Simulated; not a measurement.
Step 2 of the relaxation of B on the Si site + Ga on the Si site in ordered Si7Ge alloy, charge −2: positions (Å) and forces (eV/Å). Calculation: PBE, PAW (plane waves to 420 eV). 2×2×2 shifted k-points, no spin polarisation. The relaxation began from the geometry relaxed at the charge before, with small random moves.

```
64
Lattice="11.0023 0.0000 0.0000 0.0000 11.0023 0.0000 0.0000 0.0000 11.0023" Properties=species:S:1:pos:R:3:forces:R:3 pbc="T T T"
Ge     0.1716     0.1474     0.1476   -0.0785   -0.0827   -0.0767
Ga     0.1701     2.5734     2.5760    0.2268   -0.0788   -0.1212
B      1.4653     1.3317     1.3322   -0.0601    0.1915    0.1361
Si     1.3897     4.0700     4.0738   -0.0626    0.0297   -0.0149
Si     2.6004     0.1519     2.5764    0.0902   -0.0446    0.0172
Si     2.6037     2.5831     0.1522    0.0249   -0.0477   -0.0331
Si     4.0461     1.3864     4.0624    0.0104    0.0150   -0.0476
Si     4.0463     4.0625     1.3834    0.0499   -0.0062    0.0344
Ge    -0.0242    -0.0008     5.4938    0.0251    0.0067   -0.0017
Si    -0.0064     2.7507     8.2649    0.0396    0.0089   -0.0213
Si     1.3878     1.3926     6.8870   -0.0302    0.0108   -0.0063
Si     1.4016     4.0540     9.6735   -0.0490    0.0401   -0.0176
Si     2.7447     0.0053     8.2652    0.0072   -0.0161   -0.0061
Si     2.7483     2.7721     5.4957    0.0224   -0.0225    0.0473
Si     4.0656     1.4202     9.6513   -0.0093   -0.0358    0.0096
Si     4.1074     4.0999     6.9065   -0.0100    0.0113   -0.0111
Ge    -0.0203     5.4913     0.0054   -0.0198   -0.0117   -0.0136
Si    -0.0048     8.2649     2.7486   -0.0142   -0.0007    0.0045
Si     1.3860     6.8882     1.3958    0.0128   -0.0083   -0.0233
Si     1.3971     9.6754     4.0496   -0.0026   -0.0254    0.0720
Si     2.7471     5.4946     2.7696    0.0231    0.0302    0.0145
Si     2.7460     8.2657     0.0060   -0.0192   -0.0454   -0.0237
Si     4.1106     6.9039     4.0958   -0.0392   -0.0234    0.0476
Si     4.0680     9.6435     1.4198   -0.0408    0.0761   -0.0064
Ge     0.0228     5.4810     5.4818   -0.0079   -0.0006    0.0032
Si     0.0036     8.2666     8.2673   -0.0132   -0.0060   -0.0182
Si     1.3831     6.8965     6.8935    0.0094    0.0078   -0.0070
Si     1.3639     9.6467     9.6481    0.0380    0.0142    0.0012
Si     2.7334     5.4784     8.2760    0.0282   -0.0100    0.0121
Si     2.7366     8.2777     5.4733    0.0046    0.0093   -0.0138
Si     4.0991     6.8880     9.6191   -0.0099    0.0076    0.0008
Si     4.1000     9.6198     6.8872   -0.0243    0.0050    0.0007
Ge     5.4791     0.0023     0.0066    0.0310   -0.0087   -0.0310
Si     5.4892     2.7519     2.7513   -0.0330   -0.0016   -0.0075
Si     6.8944     1.3905     1.3916   -0.0115    0.0281    0.0108
Si     6.8976     4.1077     4.1043    0.0084   -0.0042    0.0185
Si     8.2546     0.0023     2.7670    0.0450    0.0223    0.0519
Si     8.2558     2.7702     0.0042    0.0039   -0.0167   -0.0224
Si     9.6508     1.4090     4.0702   -0.1287   -0.0688    0.0200
Si     9.6397     4.0694     1.4103    0.0077    0.0202   -0.0432
Ge     5.4727     0.0140     5.4725    0.0281   -0.0359    0.0170
Si     5.4858     2.7413     8.2685   -0.0150    0.0013   -0.0087
Si     6.8881     1.3941     6.8933   -0.0026    0.0093   -0.0008
Si     6.8836     4.0971     9.6097    0.0035    0.0264    0.0107
Si     8.2689     0.0097     8.2761    0.0276   -0.0039   -0.0071
Si     8.2673     2.7284     5.4828   -0.0168    0.0148    0.0005
Si     9.6585     1.3818     9.6704   -0.0460   -0.0096    0.0001
Si     9.6115     4.1064     6.8835   -0.0051    0.0036    0.0160
Ge     5.4770     5.4755     0.0116   -0.0108   -0.0045   -0.0228
Si     5.4866     8.2669     2.7427    0.0133   -0.0074   -0.0045
Si     6.8893     6.8951     1.3935   -0.0028    0.0111   -0.0016
Si     6.8835     9.6100     4.0981   -0.0050    0.0193    0.0193
Si     8.2666     5.4856     2.7261   -0.0334    0.0060    0.0349
Si     8.2711     8.2750     0.0070    0.0086   -0.0097   -0.0100
Si     9.6156     6.8808     4.1023   -0.0283    0.0460    0.0359
Si     9.6534     9.6695     1.3793    0.0100   -0.0037   -0.0020
Ge     5.4904     5.4967     5.4987    0.0188    0.0097   -0.0061
Si     5.4911     8.2551     8.2538    0.0390   -0.0197   -0.0128
Si     6.8876     6.8905     6.8910   -0.0032    0.0172    0.0060
Si     6.8908     9.6179     9.6180   -0.0335    0.0039    0.0023
Si     8.2498     5.4987     8.2553    0.0070    0.0003   -0.0223
Si     8.2502     8.2541     5.4972    0.0089   -0.0496   -0.0107
Si     9.6179     6.8989     9.6102   -0.0096   -0.0035    0.0112
Si     9.6130     9.6083     6.9004    0.0024    0.0095    0.0207
```

The cell's energy here lies 0.010 eV above the relaxed end, reached after 5 steps.
